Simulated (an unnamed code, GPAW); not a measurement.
A GPAW input for a self-consistent single point of YCo₂B₂ (I4/mmm, 5 atoms in the cell) (DFT LDA (Perdew-Wang 92), plane waves, GPAW PAW datasets LDA (gpaw-data 1.0.1)):

```python
from ase import Atoms
from ase.units import GPa
from gpaw import GPAW

atoms = Atoms(['Y', 'Co', 'Co', 'B', 'B'],
              cell=[[-1.749862, 1.749862, 4.659713],
                    [1.749862, -1.749862, 4.659713],
                    [1.749862, 1.749862, -4.659713]],
              scaled_positions=[[0.000000, 0.000000, 0.000000],
                                [0.750000, 0.250000, 0.500000],
                                [0.250000, 0.750000, 0.500000],
                                [0.654660, 0.654660, 0.000000],
                                [0.345340, 0.345340, 0.000000]],
              pbc=True)

calc = GPAW(mode={'name': 'pw', 'ecut': 950},
            xc='LDA',
            kpts=(11, 11, 11),
            occupations={'name': 'fermi-dirac', 'width': 0.1},
            nbands=-13,
            convergence={'density': 1e-05, 'energy': 1e-05},
            symmetry={'symmorphic': False, 'tolerance': 0.0005},
            maxiter=150,
            txt='-')

atoms.calc = calc

energy = atoms.get_potential_energy()
print('Energy (eV):', round(energy, 6))
forces = atoms.get_forces()
print('Forces (eV/Ang):')
print(forces.round(5))
stress = atoms.get_stress()
print('Stress (GPa, Voigt):', (stress / GPa).round(4))
```

Question: Translate this input to the unnamed code.

Answer: This is the input that was run; spellings and numerical settings could be chosen otherwise.

Unnamed-code input:
```yaml
# Y(CoB)2
crystal:
  lattice:
    - [-1.74986200, 1.74986200, 4.65971300]
    - [1.74986200, -1.74986200, 4.65971300]
    - [1.74986200, 1.74986200, -4.65971300]
  atoms:
    - { symbol: Y, position: [0.00000000, 0.00000000, 0.00000000] }
    - { symbol: Co, position: [0.75000000, 0.25000000, 0.50000000] }
    - { symbol: Co, position: [0.25000000, 0.75000000, 0.50000000] }
    - { symbol: B, position: [0.65466000, 0.65466000, 0.00000000] }
    - { symbol: B, position: [0.34534000, 0.34534000, 0.00000000] }
basis:
  ecutwfc: 30.9 Ry
kpoints:
  mp_grid: { grid: [11, 11, 11] }
hamiltonian:
  xc: lda
  pseudopotentials: { paw: { folder: ./paw }, kind: paw }
scf:
  occupations: { method: fermi_dirac, width: 0.0073 Ry }
output:
  forces: true
  eigenvalues: true
  stress: true
```

Basis, cutoffs, solver keys and any potentials are the target program's own. This input uses DFT, LDA (PW92), plane waves, PAW files made with PBE. LDA parametrisations can differ slightly between programs. The width in Ry is rounded to four decimals.

The starting cell comes from a database of computed structures (which also holds hypothetical and non-ambient phases and stackings), without a prior relaxation at this level. Its lattice was rescaled by a random factor within 2.5 % of one.
